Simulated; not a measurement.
Consider a 32-atom cell of (Mo,W)N started in the WC type structure, site fractions Mo 0.250, W 0.750, short-range order 0.00 among the nearest mixed sites of the first mixed sublattice (0 is random, a negative value favours unlike neighbours), space group P1 at the end. Its start:

```yaml
crystal:
  lattice:
    - [0.00063, -4.97135, -5.80821]
    - [-0.00127, 4.97213, -5.80888]
    - [5.74228, -4.97284, 0.00065]
  atoms:
    - { symbol: W, position: [0.87390, 0.12431, 0.75140] }
    - { symbol: W, position: [0.74752, 0.25162, 0.50227] }
    - { symbol: W, position: [0.49945, 0.99748, 0.50004] }
    - { symbol: W, position: [0.87424, 0.62677, 0.25152] }
    - { symbol: W, position: [0.62371, 0.37732, 0.25126] }
    - { symbol: W, position: [0.37520, 0.12533, 0.24945] }
    - { symbol: W, position: [0.74851, 0.74813, 0.99945] }
    - { symbol: Mo, position: [0.50000, 0.49902, 0.99916] }
    - { symbol: W, position: [0.25171, 0.25027, 0.99983] }
    - { symbol: W, position: [0.00004, 0.99869, 0.99871] }
    - { symbol: Mo, position: [0.62338, 0.87351, 0.75098] }
    - { symbol: Mo, position: [0.37902, 0.62698, 0.74864] }
    - { symbol: W, position: [0.12712, 0.37678, 0.75011] }
    - { symbol: Mo, position: [0.24991, 0.75021, 0.49980] }
    - { symbol: W, position: [0.00053, 0.50239, 0.50148] }
    - { symbol: W, position: [0.12708, 0.87305, 0.24857] }
    - { symbol: N, position: [0.54233, 0.20842, 0.00135] }
    - { symbol: N, position: [0.41748, 0.32639, 0.74608] }
    - { symbol: N, position: [0.16420, 0.08721, 0.75365] }
    - { symbol: N, position: [0.54393, 0.70638, 0.49598] }
    - { symbol: N, position: [0.29143, 0.45338, 0.49679] }
    - { symbol: N, position: [0.04080, 0.20836, 0.50111] }
    - { symbol: N, position: [0.41696, 0.83645, 0.24920] }
    - { symbol: N, position: [0.16245, 0.58343, 0.24965] }
    - { symbol: N, position: [0.91651, 0.33394, 0.25029] }
    - { symbol: N, position: [0.66657, 0.08314, 0.24976] }
    - { symbol: N, position: [0.28532, 0.96297, 0.00576] }
    - { symbol: N, position: [0.03949, 0.70967, 0.00147] }
    - { symbol: N, position: [0.79557, 0.45586, 0.99910] }
    - { symbol: N, position: [0.91647, 0.83462, 0.75279] }
    - { symbol: N, position: [0.67137, 0.58028, 0.74792] }
    - { symbol: N, position: [0.79449, 0.96095, 0.49646] }
```

The mixing enthalpy is taken against the end members in the WC type type (which need not be the stable form of every end member), relaxed in the same cell and mesh.

Method: PBE (plane waves to 420 eV, PAW). Spin–orbit coupling is left out; the runs are not spin-polarised; with elements this heavy it can move edges by tenths of an eV. Its k-point mesh 5×5×5, Fermi–Dirac width 0.05 eV.

```json
[
 {"end member": "MoN", "weight": "0.250", "volume per atom (Å³)": "10.18"},
 {"end member": "WN", "weight": "0.750", "volume per atom (Å³)": "10.34"}
]
```

Question: Predict the alloy's volume, bond lengths and mixing enthalpy.

Answer: The volume per atom is 10.31 Å³. The N–W bonds (within 1.22 times the sum of covalent radii) comes out as 2.189 Å on average, from 2.147 to 2.237 (72), the Mo–N bonds (within 1.22 times the sum of covalent radii) comes out as 2.227 Å on average, from 2.187 to 2.272 (24) and the mixing enthalpy per site of the mixed sublattice comes out as -26 meV. The departure of the mean lattice parameter from Vegard's line is under 0.15 %, inside the noise of the relaxations.
